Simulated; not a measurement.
Consider the energy of one form of Ge over another. The value is E(A) − E(B), in meV per atom.

A: Ge (P6₃/mmc), 4 atoms in the cell; this is a structure built by hand that this text hasn't matched to a measured one, k-point mesh 12×12×6 on the run's own vectors.
```
Ge
1.0
    4.05804     0.00000     0.00000
   -2.02902     3.51436     0.00000
    0.00000     0.00000     6.69376
Ge
4
Direct
  0.33333   0.66667   0.56281
  0.33333   0.66667   0.93719
  0.66667   0.33333   0.06281
  0.66667   0.33333   0.43719
```

B: Ge (diamond, Fd-3m), 2 atoms in the cell, k-point mesh 10×10×10 on the run's own vectors.
```
Ge
1.0
    0.00000     2.87995     2.87995
    2.87995     0.00000     2.87995
    2.87995     2.87995     0.00000
Ge
2
Direct
  0.50000   0.50000   0.50000
  0.75000   0.75000   0.75000
```

Computed with an electronic-structure code (plane waves, PAW), the program's default PAW set, cutoff 420 eV. The structures are at rest with PBE; other levels are single points on them. HSE06 runs on coarser k-point meshes, mended by the PBE difference between the two meshes. Neutral cells; Fermi-Dirac smearing of at most 0.05 eV in the solids, energies taken to zero width. The lattices are those relaxed with PBE, so at other levels the solids can be strained, which adds to the spread. A dispersion term (D3(BJ), or D4 for r2SCAN) was computed beside these levels and is taken off wherever the name lacks it. No zero-point or thermal terms.

Q: What is the computed value (HSE06)?

A: 18 meV/atom for A less B, so Ge (diamond, Fd-3m) (B) lies lower.

Q: What do the other levels give, and how wide is the spread?

A: 
```
Method  value (meV/atom)  less HSE06
------  ----------------  ----------
PBE                   16          -2
```

The levels shown span only 2 meV/atom, too little to tell them apart.

The program is a quantum-chemistry and plane-wave code.
